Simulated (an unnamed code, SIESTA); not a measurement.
# Code comparison for CdS (P6_3mc, 8 atoms in the cell)

Self-consistent single point.

```
CdS
1.0
    4.18217     0.00000     0.00000
   -2.09109     3.62187     0.00000
    0.00000     0.00000    13.69136
Cd S
4 4
Direct
  0.00000   0.00000   0.00000
  0.00000   0.00000   0.50000
  0.66667   0.33333   0.75018
  0.33333   0.66667   0.25018
  0.00000   0.00000   0.81216
  0.00000   0.00000   0.31216
  0.66667   0.33333   0.56329
  0.33333   0.66667   0.06329
```

Shared settings, as the unnamed code writes them: kpoints.mp_grid.grid = 6 6 2; magnetization.spin_orbit = true; scf.occupations.method = gaussian; scf.occupations.width = 0.1 eV. Potentials and cutoffs stand in the table.

```
code                                                                                                                                                         model  pressure (GPa)  largest force (eV/Å)  gap on the mesh (eV)       cutoff
------  ----------------------------------------------------------------------------------------------------------------------------------------------------------  --------------  --------------------  --------------------  -----------
unnamed                                                                                                            PBE with spin-orbit coupling, default PAW files            0.13                 0.082                 1.061       420 eV
SIESTA  GGA PBE with spin-orbit coupling, numerical atomic orbitals DZP, PseudoDojo PBE fully relativistic norm-conserving potentials (rewritten from UPF to PSML)               –                 0.081                 1.280  grid 300 Ry
```

Size of the force on each atom (eV/Å): Sizes of forces hide their directions.

| code | Cd1 | Cd2 | Cd3 | Cd4 | S5 | S6 | S7 | S8 |
|---|---|---|---|---|---|---|---|---|
| unnamed code | 0.006 | 0.006 | 0.004 | 0.004 | 0.073 | 0.073 | 0.082 | 0.082 |
| SIESTA | 0.007 | 0.007 | 0.001 | 0.001 | 0.074 | 0.074 | 0.081 | 0.081 |

A dash marks a value that a program does not give, or that is left out as unsure.

Gaps are read on the mesh. The unnamed code's pressure is given without the Pulay correction for the finite plane-wave basis; with it, the pressure is 0.17 GPa.

The spread over the programs that give each value: largest force within 0.001 eV/Å; gap on the mesh within 0.219 eV.

SIESTA uses small atom-centred bases, whose incompleteness enters pressures, forces and empty levels differently from a plane-wave cutoff.

The starting cell was generated: these elements placed on a structure prototype, without a prior relaxation; it need not be a known phase or ordering of this composition. Its lattice was rescaled by a random factor within 2.5 % of one.

Keys are those of the unnamed code.
